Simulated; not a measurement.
Start of a relaxation of beta Ga2O3 (1 0 0) on cubic CsPbBr3 (0 0 1) (film strained to the substrate, started from cuts of the bulks and a machine-learned relaxation; slabs Cs2Pb3Br8 and Ga16O24, which can lie off the formulas), prepared with a machine-learned potential:

```yaml
crystal:
  lattice:
    - [6.00000, 0.00000, 0.00135]
    - [0.00000, 6.00000, -0.00682]
    - [0.00619, 2.46895, 27.54779]
  atoms:
    - { symbol: Cs, position: [0.99717, 0.92463, 0.15852] }
    - { symbol: Pb, position: [0.47273, 0.47765, 0.05331] }
    - { symbol: Br, position: [0.98246, 0.45224, 0.07178] }
    - { symbol: Br, position: [0.49920, 0.96151, 0.07221] }
    - { symbol: Br, position: [0.49006, 0.42740, 0.16195] }
    - { symbol: Cs, position: [0.99514, 0.85351, 0.37690] }
    - { symbol: Pb, position: [0.49990, 0.38842, 0.26831] }
    - { symbol: Br, position: [0.99892, 0.38886, 0.26787] }
    - { symbol: Br, position: [0.50096, 0.88811, 0.26769] }
    - { symbol: Br, position: [0.49561, 0.34494, 0.37487] }
    - { symbol: Pb, position: [0.49704, 0.30244, 0.48315] }
    - { symbol: Br, position: [0.99390, 0.33137, 0.46386] }
    - { symbol: Br, position: [0.48732, 0.81391, 0.46421] }
    - { symbol: Ga, position: [0.22138, 0.20221, 0.91974] }
    - { symbol: Ga, position: [0.21894, 0.70212, 0.91968] }
    - { symbol: Ga, position: [0.45876, 0.57683, 0.61075] }
    - { symbol: Ga, position: [0.45721, 0.07569, 0.61174] }
    - { symbol: Ga, position: [0.72501, 0.44291, 0.93849] }
    - { symbol: Ga, position: [0.71933, 0.94525, 0.93977] }
    - { symbol: Ga, position: [0.96146, 0.33575, 0.59018] }
    - { symbol: Ga, position: [0.95957, 0.83436, 0.59038] }
    - { symbol: O, position: [0.93639, 0.18900, 0.94940] }
    - { symbol: O, position: [0.93301, 0.69091, 0.94920] }
    - { symbol: O, position: [0.74241, 0.58811, 0.58019] }
    - { symbol: O, position: [0.73910, 0.09041, 0.57931] }
    - { symbol: O, position: [0.50388, 0.19269, 0.95049] }
    - { symbol: O, position: [0.49987, 0.68547, 0.95256] }
    - { symbol: O, position: [0.17621, 0.58931, 0.57990] }
    - { symbol: O, position: [0.17670, 0.08863, 0.57965] }
    - { symbol: O, position: [0.45578, 0.31099, 0.65113] }
    - { symbol: O, position: [0.45629, 0.80918, 0.65119] }
    - { symbol: O, position: [0.21987, 0.46865, 0.87961] }
    - { symbol: O, position: [0.22176, 0.96810, 0.87974] }
    - { symbol: Ga, position: [0.95656, 0.54064, 0.69918] }
    - { symbol: Ga, position: [0.95681, 0.04051, 0.69950] }
    - { symbol: Ga, position: [0.71726, 0.23763, 0.83054] }
    - { symbol: Ga, position: [0.71770, 0.73934, 0.83026] }
    - { symbol: Ga, position: [0.46753, 0.28157, 0.72263] }
    - { symbol: Ga, position: [0.46780, 0.78109, 0.72275] }
    - { symbol: Ga, position: [0.20613, 0.49712, 0.80785] }
    - { symbol: Ga, position: [0.20715, 0.99727, 0.80790] }
    - { symbol: O, position: [0.67793, 0.52879, 0.72872] }
    - { symbol: O, position: [0.67766, 0.02896, 0.72872] }
    - { symbol: O, position: [0.99754, 0.24913, 0.80212] }
    - { symbol: O, position: [0.99803, 0.75009, 0.80191] }
    - { symbol: O, position: [0.23665, 0.52806, 0.73074] }
    - { symbol: O, position: [0.23716, 0.02806, 0.73077] }
    - { symbol: O, position: [0.43678, 0.25064, 0.79952] }
    - { symbol: O, position: [0.43691, 0.75073, 0.79941] }
    - { symbol: O, position: [0.71236, 0.47302, 0.86973] }
    - { symbol: O, position: [0.71222, 0.97171, 0.87032] }
    - { symbol: O, position: [0.96079, 0.30605, 0.65973] }
    - { symbol: O, position: [0.96049, 0.80731, 0.65971] }
```

Calculation: PBE (plane waves to 420 eV, PAW). No spin–orbit coupling; the runs are not spin-polarised. Its k-point mesh 4×4×1, Fermi–Dirac width 0.05 eV.

Held fixed: cell quantities a, b, gamma; free forces relaxed under 0.04 eV/Å.

Problem. What does it relax into, and how much energy is released?

Solution. The energy falls by 0.356 eV, and the end has space group P1.

```yaml
crystal:
  lattice:
    - [5.99902, -0.00053, -0.10861]
    - [-0.00040, 5.99979, -0.05104]
    - [-0.49890, 2.26585, 27.55799]
  atoms:
    - { symbol: Cs, position: [0.84854, 0.92279, 0.15601] }
    - { symbol: Pb, position: [0.33772, 0.47958, 0.05211] }
    - { symbol: Br, position: [0.82688, 0.43385, 0.05846] }
    - { symbol: Br, position: [0.33200, 0.94561, 0.07000] }
    - { symbol: Br, position: [0.34620, 0.41353, 0.15714] }
    - { symbol: Cs, position: [0.91038, 0.85465, 0.37390] }
    - { symbol: Pb, position: [0.38306, 0.39019, 0.26640] }
    - { symbol: Br, position: [0.88437, 0.39243, 0.26868] }
    - { symbol: Br, position: [0.39245, 0.89079, 0.26587] }
    - { symbol: Br, position: [0.40611, 0.36749, 0.37553] }
    - { symbol: Pb, position: [0.42435, 0.29644, 0.48041] }
    - { symbol: Br, position: [0.93057, 0.34912, 0.47508] }
    - { symbol: Br, position: [0.42786, 0.83449, 0.46137] }
    - { symbol: Ga, position: [0.28003, 0.21149, 0.91910] }
    - { symbol: Ga, position: [0.27925, 0.71332, 0.91830] }
    - { symbol: Ga, position: [0.46934, 0.56654, 0.61250] }
    - { symbol: Ga, position: [0.46993, 0.06434, 0.61325] }
    - { symbol: Ga, position: [0.78396, 0.45387, 0.94284] }
    - { symbol: Ga, position: [0.78206, 0.95539, 0.94082] }
    - { symbol: Ga, position: [0.96548, 0.32442, 0.58798] }
    - { symbol: Ga, position: [0.96722, 0.82250, 0.59060] }
    - { symbol: O, position: [0.00146, 0.20082, 0.95012] }
    - { symbol: O, position: [0.00206, 0.70283, 0.95037] }
    - { symbol: O, position: [0.74740, 0.57753, 0.58143] }
    - { symbol: O, position: [0.74652, 0.07477, 0.58109] }
    - { symbol: O, position: [0.56717, 0.20141, 0.95120] }
    - { symbol: O, position: [0.56464, 0.70090, 0.95189] }
    - { symbol: O, position: [0.18259, 0.57704, 0.58040] }
    - { symbol: O, position: [0.18478, 0.07634, 0.57974] }
    - { symbol: O, position: [0.47442, 0.30270, 0.65234] }
    - { symbol: O, position: [0.47374, 0.80136, 0.65273] }
    - { symbol: O, position: [0.27484, 0.47512, 0.87922] }
    - { symbol: O, position: [0.27558, 0.97649, 0.87891] }
    - { symbol: Ga, position: [0.98441, 0.53498, 0.69862] }
    - { symbol: Ga, position: [0.98403, 0.03810, 0.69890] }
    - { symbol: Ga, position: [0.76469, 0.24273, 0.83265] }
    - { symbol: Ga, position: [0.76511, 0.74013, 0.83237] }
    - { symbol: Ga, position: [0.50104, 0.27830, 0.72409] }
    - { symbol: Ga, position: [0.50123, 0.77756, 0.72429] }
    - { symbol: Ga, position: [0.24820, 0.49958, 0.80729] }
    - { symbol: Ga, position: [0.24810, 0.00034, 0.80711] }
    - { symbol: O, position: [0.71250, 0.52586, 0.72949] }
    - { symbol: O, position: [0.71165, 0.02642, 0.72947] }
    - { symbol: O, position: [0.03689, 0.25190, 0.80203] }
    - { symbol: O, position: [0.03783, 0.75153, 0.80207] }
    - { symbol: O, position: [0.26776, 0.52493, 0.73178] }
    - { symbol: O, position: [0.26771, 0.02586, 0.73189] }
    - { symbol: O, position: [0.48126, 0.25286, 0.79970] }
    - { symbol: O, position: [0.48135, 0.75212, 0.79959] }
    - { symbol: O, position: [0.76579, 0.47870, 0.87181] }
    - { symbol: O, position: [0.76510, 0.97787, 0.87100] }
    - { symbol: O, position: [0.98324, 0.29932, 0.65937] }
    - { symbol: O, position: [0.98392, 0.80002, 0.66043] }
```
